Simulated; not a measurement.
# Point defect H interstitial in wurtzite BeO

These are PBE, PAW (plane waves to 420 eV) values and carry that method's errors. A 3×2×2 supercell of 96 sites was used; the energies come from a 2×2×2 shifted sampling of its zone. Site at the start: void with 3Be3O nearest. Finite-size correction: monopole term and site-potential alignment. Dielectric constants: PBE linear response of the host. A cell of this size leaves errors of a few tenths of an eV.  Spin–orbit coupling is left out. Each state is the lowest found from its start.

The name describes the start; the neighbours show where the added atom ended.

```csv
charge,moment (μB),largest move off a lattice site (Å),neighbours of the added atom at the end (Å),image correction with alignment (eV)
+1,not spin-polarised,0.18,"O 1.00, Be 1.78, Be 1.78, O 1.84, O 1.85, Be 1.93, Be 2.21",0.34
0,1.0,0.06,"Be 1.69, Be 1.69, Be 1.69",0.00
−1,not spin-polarised,0.22,"Be 1.44, Be 1.44, Be 1.44",0.26
```

No other site or start that was run ended lower by more than 0.1 eV.

Transition levels above the valence-band maximum: ε(+1/0) = 4.43 eV; ε(0/−1) = 3.58 eV. On the lower envelope of the bound states, inside the gap: (+1/−1) at 4.00 eV; the others aren't thermodynamic.

Flagged in the runs: a host whose relaxation on this sampling wasn't shown to rest.
